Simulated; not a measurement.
Take KI in the rock salt structure (space group Fm-3m, No. 225; a = 7.182 Å) as the base. Axes: x, y, z lie along the cube axes.

Method: PBE, PAW, cutoff 420 eV, without spin-orbit coupling.

Modification: the cell is stretched by 2.00 % along z with no lateral relaxation; the atoms relax in the strained cell.

Task: Predict the stress tensor and what it implies for the stiffness.

Result: Stress of the strained cell less that of the base (GPa, compression positive):
```
  -0.07    0.00    0.00
   0.00   -0.07    0.00
   0.00    0.00   -0.42
```

Then −Δσ_ii/ε with ε = 0.0200 gives secant stiffness values (nonlinear terms included at this strain): C33 ≈ 21 GPa.

No phonon test of stability was made.
